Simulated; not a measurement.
Abridged output:

```
Relaxation: its limit of steps is 50 (relax.max_steps)
Pseudopotential: C, paw, valence charge 4
Pseudopotential: Nb, paw, valence charge 13
Crystal: 2 atoms, lattice volume = 21.422 Å³
Basis set: ecut = 500 eV, 535 PW (Γ), exchange–correlation on 96×96×96 points (64 copies of the dense FFT grid, shifted against one another)
Bands: 13, of which v1, the nominal top of the filled ones, is band 9 counted from 1 (8 counted from 0)
Symmetry: 16 space group operations
k-points: 834 of 10648
Functional: x = r2scan, c = r2scan; τ floored in thin density (d = 2e-4 eV/Å³)
SCF iter   1: F=—  HF=-4816.437097 eV  |F-HF|=—  |Δ(HF+E_count)|=         —  Δρ=1.36e-2  dr2=4.63e-2  dr2_τ=1.75e-1  ethr=1.77e-3  ⟨swp⟩=5.1  Hψ=137558  notcnv=0  defer=28
SCF iter   2: F=—  HF=-4816.449945 eV  |F-HF|=—  |Δ(HF+E_count)|=   1.28e-2  Δρ=6.36e-3  dr2=5.89e-3  dr2_τ=1.06e-3  ethr=2.72e-4  ⟨swp⟩=2.0  Hψ=28568  notcnv=0  defer=1943
SCF 1 converged in 8 iterations: F = -4816.450767 eV  dr2 = 8.79e-11
relax step   1: F+E_penalty+E_count = -4816.45076742 eV  Δ(F+E_penalty+E_count) = +0.000e0 eV  max|allowed force component| = 1.035e-30 eV/Å  Δτ_max = 0.0000 Å  (8 SCF iters, accepted)
Crystal: 2 atoms, lattice volume = 21.422 Å³
Bands: 17, of which v1, the nominal top of the filled ones, is band 9 counted from 1 (8 counted from 0)
SCF iter   1: F=—  HF=-4816.450767 eV  |F-HF|=—  |Δ(HF+E_count)|=         —  Δρ=7.49e-7  dr2=8.79e-11  dr2_τ=3.68e-12  ethr=1.00e-12  ⟨swp⟩=1.0  Hψ=67000  notcnv=0  defer=1872
SCF iter   2: F=-4816.450767 eV  HF=-4816.450767 eV  |F-HF|=6.37e-12  |Δ(HF+E_count)|=  2.00e-11  Δρ=4.80e-7  dr2=2.85e-11  dr2_τ=6.34e-12  ethr=1.00e-12  ⟨swp⟩=3.8  Hψ=33883  notcnv=0
SCF 2 converged in 2 iterations: F = -4816.450767 eV  dr2 = 2.85e-11
SCF converged after 2 iterations
Free energy (F): -4816.450767 eV
Internal energy: -4816.428848 eV  (E = F + TS)
E sigma→0 (E₀):  -4816.439808 eV
Entropy (-TS):   -0.021919 eV (-10.960 meV/atom)
Fermi energy:    19.821595 eV
--- Forces (eV/Å), atoms counted from 1 ---
  atom   1  C      0.00000000     0.00000000     0.00000000
  atom   2  Nb     0.00000000    -0.00000000     0.00000000
--- Stress (GPa, compression-positive) ---
       42.554520       0.000000       0.000000
        0.000000       7.040186      -0.000000
        0.000000      -0.000000       7.040186
  P = ⅓ Tr σ = 18.8783 GPa (188.783 kbar)
--- Relaxed structure (1 steps of the walk, 1 accepted, 0 SCFs on fresh bases) ---
  atoms:
    - { symbol: C, position: [0.0, 0.0, 0.0] }
    - { symbol: Nb, position: [0.5, 0.5, 0.5] }
```

Question: What was computed, and what are the main results?

Answer: NbC, 2 atoms in the cell, with r2SCAN/PAW, no spin-orbit coupling. The last SCF converged to F = -4816.450767 eV, or -2408.2254 eV per atom, at a pressure of 18.88 GPa. The total energy compares only with runs of the same code, potentials and settings.

The cells carry an imposed strain or load. Stability against distortions was not tested. The final runs are not spin-polarised. The cell was made from NbC in the rock salt structure (space group Fm-3m, No. 225) by this change: uniaxial strain ε_xx = −4.84 %.

Keys are those of the program.
